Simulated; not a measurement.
Step 1 of the relaxation of Be on the Al site + 1 H in wurtzite AlN, charge 0: positions (Å) and forces (eV/Å). Computed with PBE, PAW (plane waves to 420 eV). 2×2×2 shifted k-points, no spin polarisation. The relaxation began from host sites with small random moves, but with H set between Be and a neighbouring N, and these two pushed apart to make room for it. Other starts of this defect can end lower.

```
97
Lattice="9.3908 0.0000 0.0000 0.0000 10.8435 0.0000 0.0000 0.0000 10.0363" Properties=species:S:1:pos:R:3:forces:R:3 pbc="T T T"
Be    -0.0289     1.4524     5.1754    0.1580   -2.6314    0.6568
Al     0.0153     3.6657     2.4679   -0.3640   -1.1146   -1.2291
Al     1.5528     0.8507     2.5205   -0.2475    1.1460    0.0858
Al     1.5443     4.5743     5.0015    2.1152    0.5181    0.2464
N     -0.0497     1.7760     1.9131    1.1257    1.0461   -0.0707
N      0.0337     3.8522     4.3313   -0.7962   -0.3046   -0.1594
N      1.5848     0.8548     4.4385   -1.3086    1.9395   -0.3973
N      1.5681     4.5225     1.9080    0.2190    0.1808   -0.3497
Al     0.0055     1.8140    10.0200   -0.0583   -0.1936   -0.0293
Al     0.0432     3.6285     7.4742   -0.4790   -1.1716    0.7118
Al     1.6133     0.9385     7.5209   -1.0366   -0.9402    0.0391
Al     1.5712     4.5223    10.0173   -0.1094   -0.0582    0.1459
N      0.0274     1.7554     6.9063   -0.4577    0.8688   -1.0705
N      0.0035     3.6228     9.4272    0.2092    0.0544   -0.1830
N      1.5733     0.9040     9.4318    0.0553    0.2324    0.2382
N      1.5853     4.5146     6.8625   -0.1270    0.1158    0.7674
Al    -0.0012     7.2216     4.9992    0.0865    0.7975    0.0896
Al     0.0068     9.0328     2.4999   -0.1653    0.1483    0.0803
Al     1.5703     6.3276     2.5023    0.0163    0.2034   -0.1870
Al     1.5533     9.9794     4.9607    0.7326   -1.0530    1.6245
N     -0.0085     7.2313     1.9027    0.3016   -0.1610   -0.0041
N      0.0495     9.0675     4.4232   -1.0675   -0.7903   -0.4278
N      1.5661     6.3343     4.4101   -0.0383    0.3183   -0.1440
N      1.5671     9.9403     1.9095    0.0088   -0.4758   -0.2420
Al     0.0066     7.2305    10.0165   -0.1748    0.1058    0.0345
Al    -0.0041     9.0324     7.5204    0.8212    0.2184    0.0284
Al     1.5593     6.3188     7.5150    0.1867    0.2182   -0.1219
Al     1.5595     9.9367    10.0287    0.1951    0.1398   -0.2969
N      0.0071     7.2236     6.9198   -0.1287   -0.1722   -0.0949
N      0.0015     9.0413     9.4352   -0.0777   -0.2639    0.1333
N      1.5719     6.3252     9.4221   -0.0396   -0.0988    0.0112
N      1.5573     9.9800     6.9628    0.2730   -0.7750   -0.6128
Al     3.0871     1.8472     4.9923    0.1950   -0.6844    0.0880
Al     3.1341     3.6105     2.4881   -0.0362    0.0553    0.1032
Al     4.7006     0.9008     2.4885   -0.2450   -0.0021    0.1321
Al     4.7008     4.5202     4.9974    0.0800   -0.0953   -0.0191
N      3.1248     1.8140     1.9030   -0.1056   -0.2701    0.1197
N      3.0844     3.6529     4.4143    0.5134   -0.2717   -0.1509
N      4.6951     0.9108     4.4152   -0.7307    0.0990   -0.2441
N      4.6972     4.5163     1.8921   -0.0055    0.0204    0.2179
Al     3.1381     1.8090    10.0185   -0.2151   -0.1576    0.2297
Al     3.1380     3.6173     7.5170    0.0401   -0.5187   -0.2556
Al     4.6873     0.9072     7.5114    0.5435   -0.2103    0.0077
Al     4.6950     4.5104    10.0178    0.1784    0.1852    0.0737
N      3.1354     1.7491     6.9050    0.5146    1.6919   -0.0096
N      3.1371     3.6203     9.4283   -0.2059   -0.0520   -0.1912
N      4.6885     0.8983     9.4257    0.1888    0.1422    0.0290
N      4.6959     4.5120     6.9254    0.0413    0.0827   -0.2444
Al     3.1379     7.2308     5.0087   -0.1204    0.2122   -0.0527
Al     3.1249     9.0341     2.5021    0.2084   -0.0320    0.0122
Al     4.6926     6.3328     2.4995    0.1271   -0.1836   -0.1885
Al     4.6878     9.9423     5.0000    0.0512   -0.0031    0.0848
N      3.1359     7.2259     1.8944   -0.1985    0.0206    0.1338
N      3.1295     9.0350     4.4187    0.0257   -0.0634   -0.2158
N      4.6923     6.3210     4.4026    0.0763    0.0552    0.1585
N      4.6971     9.9331     1.9064   -0.0203    0.0735   -0.1012
Al     3.1375     7.2238    10.0215   -0.0754    0.2690   -0.0135
Al     3.1238     9.0336     7.5190   -0.2298    0.4049   -0.2089
Al     4.6870     6.3225     7.5149    0.1053    0.1723    0.0146
Al     4.7014     9.9409    10.0158   -0.1156   -0.0836    0.1210
N      3.1259     7.2288     6.9110    0.0226   -0.1982    0.1766
N      3.1392     9.0368     9.4287   -0.0998   -0.1566    0.1791
N      4.6877     6.3278     9.4319    0.1605   -0.1773   -0.1556
N      4.6959     9.9414     6.9100    0.2161   -0.0771    0.1794
Al     6.2075     1.7800     5.0110    1.4960    0.5122    0.1354
Al     6.2659     3.6086     2.4910   -0.0254    0.0890    0.1467
Al     7.8031     0.9075     2.4397    0.1029   -0.3421    1.1981
Al     7.8614     4.5453     5.0441   -1.7210    0.6080    0.1930
N      6.2517     1.8071     1.8990   -0.1670    0.1352   -0.2226
N      6.3173     3.6339     4.4112   -0.5709   -0.3477    0.2155
N      7.7926     0.8547     4.3990    0.9859    1.8870    0.2142
N      7.8238     4.5156     1.9092    0.0698    0.1788   -0.2822
Al     6.2677     1.8042    10.0179   -0.0902   -0.0100   -0.2074
Al     6.2629     3.6223     7.5096    0.1082   -0.3096    0.3203
Al     7.8002     0.8568     7.4858    1.0699    0.6749    0.4506
Al     7.8231     4.5244    10.0283   -0.0302   -0.1208   -0.2727
N      6.3083     1.8246     6.9508   -1.1936   -0.2999   -0.5875
N      6.2530     3.6109     9.4245    0.1162    0.1516    0.1340
N      7.8292     0.9036     9.4197   -0.0905   -0.0864    0.1184
N      7.8405     4.4964     6.9728    0.2269    0.5351   -0.9846
Al     6.2555     7.2319     5.0112    0.0494    0.1822   -0.1990
Al     6.2626     9.0317     2.5027    0.0292    0.0428   -0.0312
Al     7.8338     6.3221     2.4931   -0.3470    0.1258   -0.0724
Al     7.8360     9.9875     4.9693    0.0666   -1.4132    0.6743
N      6.2589     7.2257     1.8925    0.0692   -0.0308    0.1981
N      6.2657     9.0416     4.4148   -0.0022   -0.1443   -0.0331
N      7.8237     6.3311     4.4031    0.1075    0.0307    0.2384
N      7.8270     9.9339     1.8941   -0.0715   -0.1628    0.0515
Al     6.2526     7.2324    10.0253    0.1521   -0.0377   -0.1023
Al     6.2680     9.0365     7.5184    0.0708    0.1661   -0.3078
Al     7.8235     6.3338     7.5108    0.0838   -0.0555    0.1688
Al     7.8212     9.9421    10.0299    0.1461   -0.0280   -0.2238
N      6.2622     7.2332     6.9111   -0.1151   -0.2556    0.1595
N      6.2615     9.0341     9.4193   -0.0115    0.0081    0.1438
N      7.8263     6.3262     9.4190   -0.0608    0.0872    0.1817
N      7.8791     9.9205     6.9379   -1.2349   -0.0907   -0.6444
H     -0.0122     2.9114     4.6903    0.0685    0.0252   -0.0538
```

The cell's energy here lies 1.62 eV above the relaxed end, reached after 7 steps.
